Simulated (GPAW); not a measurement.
## Convergence study of the plane-wave cutoff for KF (I4mm, 2 atoms in the cell)

```yaml
crystal:
  lattice:
    - [0.00000, 2.68838, 2.68838]
    - [2.68838, 0.00000, 2.68838]
    - [2.68838, 2.68838, 0.00000]
  atoms:
    - { symbol: K, position: [0.00930, 0.00930, 0.99070] }
    - { symbol: F, position: [0.50000, 0.50000, 0.50000] }
```

Computed with PBE, GPAW PAW datasets PBE (gpaw-data 1.0.1) (plane waves; GPAW).

Base settings: mode = pw; ecut = 900 eV; xc = PBE; kpts = 3 3 3; mesh shift (steps) = 0 0 0; occupations.name = fermi-dirac; occupations.width = 0.05 eV; nbands = -4; convergence.forces = 0.001 eV/Å; convergence.bands = -2.

The second cell is the first with its lattice scaled by 0.98.

The mesh stays at the base's, so the ladder's end is converged at best in this setting alone.

Only quantities that move along the ladder and can be compared are tabulated; the gap is left out on so coarse a mesh.

The count of work is k-points × plane waves × bands × iterations; it is no time. 

The starting cell has typed, rounded lattice constants, without a prior relaxation at this level. Its lattice was rescaled by up to half a per cent. One atom was moved a little off its site on purpose.

| ecut | free energy less the last step's (meV/atom) | energy of the compressed cell less the first (meV/atom) | pressure (GPa) | largest difference of a force vector from the last step's (eV/Å) | count of work / last |
|---|---|---|---|---|---|
| 315 eV | 2962.04 | 82.05 | -89.60 | 0.007 | 0.049 |
| 360 eV | 1298.74 | 34.50 | -47.60 | 0.013 | 0.059 |
| 405 eV | 537.77 | 52.83 | -22.53 | 0.003 | 0.078 |
| 450 eV | 247.46 | -0.03 | -10.30 | 0.004 | 0.086 |
| 495 eV | 114.86 | 16.41 | -3.22 | 0.001 | 0.11 |
| 540 eV | 76.57 | 14.28 | -0.35 | 0.001 | 0.11 |
| 630 eV | 66.48 | 13.64 | 0.71 | 0.000 | 0.15 |
| 720 eV | 59.30 | 12.84 | 0.28 | 0.000 | 0.14 |
| 810 eV | 43.71 | 13.97 | -0.02 | 0.000 | 0.22 |
| 900 eV | 27.91 | 13.66 | 0.01 | 0.000 | 0.27 |
| 990 eV | 15.89 | 13.19 | 0.20 | 0.000 | 0.29 |
| 1080 eV | 8.12 | 13.66 | 0.41 | 0.000 | 0.38 |
| 1215 eV | 2.46 | 13.45 | 0.64 | 0.000 | 0.42 |
| 1350 eV | 0.63 | 13.33 | 0.74 | 0.000 | 0.54 |
| 1575 eV | 0.00 | 13.37 | 0.79 | 0.000 | 0.54 |
| 1800 eV | 0.01 | 13.37 | 0.80 | 0.000 | 0.74 |
| 2160 eV | 0.00 | 13.35 | 0.80 | 0.000 | 1.0 |

Coarsest ecut that holds the free energy within 5 meV/atom of the last step, with all finer ones: 1215 eV, at 0.42 of the last step's count of work; the step before is off by 8.1 meV/atom.

Coarsest ecut that holds the forces within 0.005 eV/Å of the last step, with all finer ones: 405 eV, at 0.078 of the last step's count of work; the step before is off by 0.013 eV/Å.

Coarsest ecut that holds the pressure within 0.1 GPa of the last step, with all finer ones: 1350 eV; the step before is off by 0.16 GPa.

The energy difference between the two cells stays within 1 meV/atom of the last step's from 540 eV on, the total only from 1350 eV on: much of the error is common to both cells and cancels.

At the lowest cutoff the pressure lies 90.4 GPa under the last step's, the usual sign of Pulay stress in an incomplete plane-wave basis.
